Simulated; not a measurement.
Consider KI in the rock salt structure (space group Fm-3m, No. 225; a = 7.1813 Å).

(Cell as relaxed with PBE.)

Levels (PAW): PBE (420 eV, no spin-orbit coupling); r2SCAN (500 eV, scalar-relativistic without spin-orbit coupling).

Each level relaxes its own structure.

```
base                      PBE    r2SCAN
-------------------  --------  --------
volume per atom      46.29 Å³  44.58 Å³
lattice parameter a   7.181 Å   7.092 Å
band gap              3.86 eV   4.58 eV
```

Perturbation: cell and atoms relaxed at a pressure of 100 GPa.

| quantity | PBE | r2SCAN |
|---|---|---|
| smallest direct gap | 1.31 eV | ___ |
| band gap | 0.51 eV | ___ |
| shortest interatomic distance | 2.594 Å | ___ |
| shift of the gap caused by the change | -3.34 eV | ___ |
| hole mass (degenerate bands, along [100]) | 0.12, 0.62, 0.62 mₑ (at Γ) | ___ |

Problem. What does r2SCAN give?

Solution. 
- smallest direct gap, r2SCAN: 1.88 eV
- band gap, r2SCAN: 1.08 eV
- shortest interatomic distance, r2SCAN: 2.608 Å
- shift of the gap caused by the change, r2SCAN: -3.50 eV
- hole mass (degenerate bands, along [100]), r2SCAN: 0.13, 0.68, 0.68 mₑ (at Γ)

PBE's smallest direct gap lies 0.575 eV below r2SCAN's; PBE's band gap lies 0.57 eV below r2SCAN's; PBE's shortest interatomic distance lies 0.0130 Å below r2SCAN's (0.5 %); PBE's shift of the gap caused by the change lies 0.16 eV above r2SCAN's. Neither level is exact; r2SCAN is the comparison here, not a measurement.

With I present, leaving out spin-orbit coupling can change the band edges. Load acts through the strain it causes; cell and atoms are relaxed under it. Masses are band curvatures over ±0.01 Å⁻¹ around the edge. Whether these cells are dynamically stable was not tested. The rock salt structure was kept under pressure and no other phase was tried; real KI changes to the CsCl structure far below 100 GPa, so the compressed cell is hypothetical.
